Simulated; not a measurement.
Surface: Si(100) 2x1 dimer surface, one row of 4 dimers, 5 layers, bottom layer H-capped and fixed, every top atom capped by H; cell 7.7 x 15.3 Å; two neighbouring H replaced by OH; about 5 Å thick over the host's atoms, 24 atoms held; the lower dihydride is canted and the layers over it are shifted sideways by a few tenths of an Å, alike in all states. Calculation: PBE-D3(BJ) (plane waves to 420 eV, PAW). k mesh 2 x 1 x 1. The slab states were run without spin polarisation. Slab thickness, cell and mesh are as stated and are not converged limits. All energies are electronic energies at 0 K, without vibrations. Each state was relaxed from one prepared geometry.

End state of this step: H2O attacks the fragment of SiCl4 (once exchanged) and HCl forms. Atoms near the product:

```
atom    x (Å)   y (Å)   z (Å)
------  -----  ------  ------
H(60)   8.795  12.121   9.010
H(61)   4.618  12.121   9.011
O(62)   4.696   8.364   9.134
Si(a0)  4.972   7.602  10.510
Cl(a2)  6.574   6.301  10.318
Cl(a3)  3.395   6.476  11.157
Cl(a4)  6.690  11.671  11.178
O(b0)   5.353   8.762  11.609
H(b1)   6.128  10.496  11.253
H(b2)   5.556   8.472  12.511
```

### Question
What energy does it take to move HCl into the gas, one a cell, with the surface relaxed behind it, and what are its closest contacts before it leaves?

### Answer
0.28 eV. Its closest contacts to the rest of the cell: H(b1)...O(b0) 1.93 Å, H(b1)...H(b2) 2.45 Å, Cl(a4)...H(61) 3.03 Å.
